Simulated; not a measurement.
Functionals compared on Br on the 1x1 (0001) surface of corundum (cut with top plane Al), one in a 1x1 cell, started at the site 'top Al', in the program (plane waves, PAW). The structure was relaxed with PBE; the other rows are single points on it, each with its references at the same level. Cutoff 420 eV (500 eV for r2SCAN). The points keep PBE's geometry, so the relaxation of a polaron and the settling of charge on one site are left out.

Host crystal: corundum, with a band gap (PBE, scalar-relativistic without spin-orbit coupling).

Slab: 21 atoms, 6.7 Å thick at the start under the adsorbate (thin: gaps and levels are the slab's own); k 6x6x1, smearing 0.01 eV, dipole-corrected; 9 atoms held, the rest relaxed; symmetry of the start imposed; spin-polarised, ending with about 1.0 μB a cell; orders that need a larger cell were not tried, no spin-orbit, no U, no dispersion correction. With Br on it, the slab is metallic on its mesh, with partly filled levels at the Fermi level. At the end it is bonded to Al. In PBE it is, or lies within 0.03 eV of, the lowest of the starts that converged. These notes are the PBE run's. r2SCAN: The program's check for a lower electronic state was not made. Adsorption energies are against ½ Br2(g). A negative adsorption energy means that the adsorbate is more stable on the surface than in its reference.

```csv
functional,adsorption energy (eV),work function of the top face (eV),rough cost of the single point
PBE,-0.01,7.46,–
RPBE,-0.01,7.41,around 2.9 core-minutes (rough)
r2SCAN,0.01,7.79,about 5 core-minutes (a rough figure)
```

The program is a first-principles code.
